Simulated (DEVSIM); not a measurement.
Structure: abrupt In0.49Ga0.51P n-p junction, at 300 K.

```
layer (left to right)       material  thickness (μm)  Nd (cm⁻³)  Na (cm⁻³)  τn (s)  τp (s)
---------------------  -------------  --------------  ---------  ---------  ------  ------
1                      In0.49Ga0.51P            16.0     1.1e15          -    9e-9    9e-9
2                      In0.49Ga0.51P            1.90          -     4.1e15    9e-9    9e-9
```

Left contact: ohmic. Right contact: ohmic. Voltage is applied to the left contact. Recombination: SRH at mid-gap, radiative. Mobility is constant in doping.

This is a model device: material constants are rounded textbook-type values typed into the input, and sizes, dopings and lifetimes were drawn at random. Values at 300 K.

```csv
parameter,In0.49Ga0.51P
gap (eV),1.89
affinity (eV),4
permittivity,11.8
Nc (cm⁻³),9e17
Nv (cm⁻³),1.3e19
μn (cm²/Vs),1500
μp (cm²/Vs),80
B (cm³/s),1e-10
```

Simulated with DEVSIM: 1D drift-diffusion, Boltzmann statistics, complete ionisation; no tunnelling, impact ionisation, image-force lowering or self-heating.

Tabulate band edges, carrier densities and field at -1.3 V on the left contact.

Energies count from the Fermi level of the right contact; mesh points crowd at the junctions.

```tsv
x (μm)	Ec (eV)	Ev (eV)	n (cm⁻³)	p (cm⁻³)	field (V/cm)
0.000	1.473	-0.417	1.1e15	< 1e2	≈ 0
0.03251	1.473	-0.417	1.1e15	650000	≈ 0
0.1036	1.473	-0.417	1.1e15	2100000	≈ 0
0.2761	1.473	-0.417	1.1e15	5500000	≈ 0
0.8767	1.473	-0.417	1.1e15	1.9e7	≈ 0
2.009	1.473	-0.417	1.1e15	5.6e7	≈ 0
4.754	1.473	-0.417	1.1e15	4.4e8	≈ 0
11.48	1.473	-0.417	1.1e15	6.1e10	≈ 0
14.09	1.473	-0.417	1.1e15	4.1e11	≈ 0
15.17	1.474	-0.416	1.1e15	9.3e11	36
15.66	1.494	-0.396	4.9e14	2.8e12	1500
15.90	1.567	-0.323	2.9e13	4.9e13	4900
15.97	1.605	-0.285	6.7e12	2.1e14	6100
16.00	1.624	-0.266	3.3e12	4.3e14	6600
16.05	1.651	-0.239	1.1e12	1.3e15	4000
16.15	1.674	-0.216	4.6e11	3.0e15	1200
16.37	1.681	-0.209	3.0e11	4.1e15	39
16.86	1.682	-0.208	2.0e11	4.1e15	≈ 0
17.56	1.682	-0.208	6.4e10	4.1e15	≈ 0
17.76	1.682	-0.208	2.6e10	4.1e15	≈ 0
17.85	1.682	-0.208	8.8e9	4.1e15	≈ 0
17.90	1.682	-0.208	< 1e2	4.1e15	≈ 0
```
